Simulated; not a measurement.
Unnamed-code run on Ca3AsP (Pm-3m, 5 atoms in the cell): self-consistent single point

Computed with PBEsol, PAW files made with PBE (plane waves; the unnamed code).

This input was run:

Unnamed-code input:
```yaml
crystal:
  lattice:
    - [5.42485000, 0.00000000, 0.00000000]
    - [0.00000000, 5.42485000, 0.00000000]
    - [0.00000000, 0.00000000, 5.42485000]
  atoms:
    - { symbol: Ca, position: [0.00000000, 0.50000000, 0.50000000] }
    - { symbol: Ca, position: [0.50000000, 0.00000000, 0.50000000] }
    - { symbol: Ca, position: [0.50000000, 0.50000000, 0.00000000] }
    - { symbol: P, position: [0.00000000, 0.00000000, 0.00000000] }
    - { symbol: As, position: [0.50000000, 0.50000000, 0.50000000] }
kpoints:
  mp_grid:
    grid: [4, 4, 4]
hamiltonian:
  xc: pbesol
  pseudopotentials:
    paw: { folder: ./paw }
    kind: paw
scf:
  occupations:
    method: gaussian
    width: 0.05
output:
  forces: true
  eigenvalues: true
  stress: true
```

Output (repeated stretches shortened):

```
WARN basis.ecutwfc = 420 eV, the default
WARN dft: RAYON_NUM_THREADS=1 ignored (pool sized by the plan → 1); use --threads N
Pseudopotentials: kind: paw
Pseudopotential: Ca, paw, valence charge 10
Pseudopotential: P, paw, valence charge 5
Pseudopotential: As, paw, valence charge 15
Crystal: 5 atoms, lattice volume = 159.648 Å³
Basis set: ecut = 420 eV, 3119 PW (Γ), exchange–correlation on 80×80×80 points (8 copies of the dense FFT grid, shifted against one another)
Bands: 30, of which v1, the nominal top of the filled ones, is band 25 counted from 1 (24 counted from 0)
Symmetry: 48 space group operations
Space group: Pm-3m (ITA 221), of the structure as read, at distance tolerance 5.4e-5 Å
k-points: 10 of 64
PAW frozen core: Ca, regenerated for the run's functional, and the local potential with it
PAW frozen core: P, regenerated for the run's functional, and the local potential with it
PAW frozen core: As, regenerated for the run's functional, and the local potential with it
Initial density: superposition of atomic densities (chi_scale 0.1, normalization cell, long waves kept (reshape's long-wave potential 0.00 eV rms))
Initial wavefunctions: pseudopotential atomic-orbital guess
Eigensolver: davidson
Functional: x = pbesol(κ = 0.804, μ = 0.12345679012345678), c = pbesol(β = 0.046)
SCF iter   1: F=—  HF=-10938.474085 eV  |F-HF|=—  |Δ(HF+E_count)|=         —  Δρ=3.80e-2  dr2=3.23e0  ethr=3.10e-3  ⟨swp⟩=11.9  Hψ=1754  notcnv=0
all-band conjugate gradients solve this SCF's bands
preconditioner: auto → Resta (q_TF=auto, 2.248 Å⁻¹)
SCF iter   2: F=—  HF=-10937.625435 eV  |F-HF|=—  |Δ(HF+E_count)|=   8.49e-1  Δρ=1.81e-2  dr2=6.33e-1  ethr=3.10e-3  ⟨swp⟩=4.4  Hψ=727  notcnv=0  defer=9
SCF iter   3: F=—  HF=-10937.468015 eV  |F-HF|=—  |Δ(HF+E_count)|=   1.57e-1  Δρ=7.67e-3  dr2=1.36e-1  ethr=1.27e-3  ⟨swp⟩=4.2  Hψ=623  notcnv=0  defer=9
SCF iter   4: F=—  HF=-10937.450657 eV  |F-HF|=—  |Δ(HF+E_count)|=   1.74e-2  Δρ=1.88e-3  dr2=1.07e-2  ethr=2.73e-4  ⟨swp⟩=3.0  Hψ=584  notcnv=0  defer=9
SCF iter   5: F=—  HF=-10937.450684 eV  |F-HF|=—  |Δ(HF+E_count)|=   2.68e-5  Δρ=6.09e-4  dr2=8.07e-4  ethr=2.15e-5  ⟨swp⟩=2.0  Hψ=452  notcnv=0  defer=9
SCF iter   6: F=—  HF=-10937.450950 eV  |F-HF|=—  |Δ(HF+E_count)|=   2.66e-4  Δρ=1.91e-4  dr2=1.17e-4  ethr=1.61e-6  ⟨swp⟩=2.0  Hψ=512  notcnv=0  defer=9
SCF iter   7: F=—  HF=-10937.450817 eV  |F-HF|=—  |Δ(HF+E_count)|=   1.33e-4  Δρ=9.53e-5  dr2=2.24e-5  ethr=2.34e-7  ⟨swp⟩=2.0  Hψ=512  notcnv=0  defer=9
SCF iter   8: F=—  HF=-10937.450840 eV  |F-HF|=—  |Δ(HF+E_count)|=   2.34e-5  Δρ=2.13e-5  dr2=1.11e-6  ethr=4.48e-8  ⟨swp⟩=2.0  Hψ=371  notcnv=0  defer=9
SCF iter   9: F=-10937.450841 eV  HF=-10937.450841 eV  |F-HF|=1.16e-9  |Δ(HF+E_count)|=   3.08e-7  Δρ=3.30e-6  dr2=2.09e-8  ethr=2.00e-10  ⟨swp⟩=12.6  Hψ=1871  notcnv=0
SCF 1 converged in 9 iterations: F = -10937.450841 eV  dr2 = 2.09e-8
SCF converged after 9 iterations
Free energy (F): -10937.450841 eV
Harris-Foulkes:  -10937.450841 eV  (|F-HF|=1.16e-9)
Internal energy: -10937.449728 eV  (E = F + TS)
E sigma→0 (E₀):  -10937.450284 eV
Entropy (-TS):   -0.001113 eV (-0.223 meV/atom)
Fermi energy:    5.441940 eV
--- Per-component energies (eV) ---
  E_band       = -779.451014
  E_kinetic    = 923.385585
  E_local      = -5666.596027  (includes V_loc(G=0)·N_el)
  E_nonlocal   = -87.167553
  E_hartree    = 2496.781855
  E_xc         = -519.452832
  E_vxc        = -605.517344  (∫ρ·V_xc dr)
  E_paw        = -5044.623154  (= ΣΔE_a)
  E_vpaw       = -337.114639  (= ΣTr[D̂ρ^β])
  E_aug_tail   = -0.000020  (compensation charges beyond the density's cutoff)
  E_ewald      = -3041.146492
  E_core_change = 1.368910  (= ΣΔE_core)
  E_smearing   = -0.001113  (= −TS)
  E_closure    = 0.000000  (closes the sum)
  Σ components = -10937.450841   (vs F -10937.450841, Δ=0.00e0)
--- Forces (eV/Å), atoms counted from 1 ---
  atom   1  Ca     0.00000000     0.00000000    -0.00000000
   [... zero for the other atoms too ...]
  max |Σ_I F_I| component: 1.16e-28 eV/Å
--- Stress (GPa, compression-positive) ---
       -1.503449       0.000000       0.000000
        0.000000      -1.503449       0.000000
        0.000000       0.000000      -1.503449
  P = ⅓ Tr σ = -1.5034 GPa (-15.034 kbar)
  The stress holds the Pulay correction. Without it, at fixed plane waves, as pw.x and ABINIT print it: P = -1.5070 GPa
--- Band table (eV; the first three rows and the last of 10) ---
  k-point 0: bands = ["-35.7637", "-35.7439", "-35.7439", "-29.0441", "-29.0441", "-29.0270", "-29.0270", "-29.0270", "-16.9308", "-16.9308", "-16.9308", "-16.8588", "-16.8588", "-16.8588", "-16.7931", "-16.7931", "-16.7931", "-5.2286", "-2.8213", [...]
  k-point 1: bands = ["-35.7611", "-35.7461", "-35.7439", "-29.0454", "-29.0441", "-29.0271", "-29.0271", "-29.0270", "-16.9201", "-16.9201", "-16.9145", "-16.8619", "-16.8619", "-16.8595", "-16.8155", "-16.8005", "-16.8005", "-5.0833", "-2.7990", [...]
  k-point 2: bands = ["-35.7571", "-35.7497", "-35.7439", "-29.0467", "-29.0441", "-29.0271", "-29.0271", "-29.0270", "-16.9057", "-16.9057", "-16.8810", "-16.8683", "-16.8683", "-16.8602", "-16.8550", "-16.8083", "-16.8083", "-4.9253", "-2.7812", [...]
  k-point 9: bands = ["-35.7497", "-35.7497", "-35.7497", "-29.0480", "-29.0480", "-29.0271", "-29.0271", "-29.0271", "-17.0346", "-16.9190", "-16.9190", "-16.9190", "-16.8197", "-16.8197", "-16.8197", "-16.7613", "-16.7613", "-4.3179", "-2.6964", [...]
```

The run converged in 9 iterations.

The starting cell comes from a database of computed structures (which also holds hypothetical and non-ambient phases and stackings), without a prior relaxation at this level. The unnamed code's pressure includes its estimate of the finite-basis (Pulay) stress. A gap is left out here, as mesh or smearing make it unsure.
